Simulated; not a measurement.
L1₂ (Cu3Au-type) Pd3Fe, treated with r²SCAN-D4 (PAW).

Run with plane-wave cutoff 560 eV, 14×14×14 k mesh, Fermi–Dirac smearing 0.05 eV, spin-polarised with parallel moments, scalar-relativistic PAW data made under PBE.

Properties against volume:

```tsv
V (Å³/atom)	P (GPa)	moment (μB per cell of 4 atoms)
13.421	13.89	4.43
13.707	8.68	4.44
13.992	4.07	4.45
14.278	0.00	4.45
14.564	-3.60	4.46
14.849	-6.78	4.46
15.135	-9.58	4.47
```

The program is an electronic-structure code.
